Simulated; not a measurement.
Consider AlSb in the zinc blende structure (space group F-43m, No. 216; a = 6.157 Å). Axes: x, y, z lie along the cube axes.

The values are results of PBEsol/PAW, no spin-orbit coupling, not measurements.

Strains are applied to the cell and any free atomic positions relax; under biaxial strain the out-of-plane vector relaxes too; under stress the whole cell relaxes.

One change was made to it. Results:

The band gap decreases by 0.40 eV to 0.74 eV; the smallest direct gap rises by 0.134 eV (1.47 eV → 1.61 eV).

Task: Name the change that was made.
A) biaxial strain −4.27 %, plane normal [001], relaxed out of plane
B) biaxial strain −1.86 %, plane normal [111], relaxed out of plane
C) isotropic strain −0.68 %
D) uniaxial stress, 0.5 GPa tension along x
E) biaxial strain +3.38 %, plane normal [001], relaxed out of plane

Result: A, biaxial strain −4.27 %, plane normal [001], relaxed out of plane. For comparison, the band gap in the other runs: biaxial strain +3.38 %, plane normal [001], relaxed out of plane gives 0.70 eV; isotropic strain −0.68 % gives 1.11 eV; uniaxial stress, 0.5 GPa tension along x gives 1.10 eV; biaxial strain −1.86 %, plane normal [111], relaxed out of plane gives 0.95 eV.

With Sb present, leaving out spin-orbit coupling can change the band edges. Beyond what the load breaks, stability against distortions was not tested.
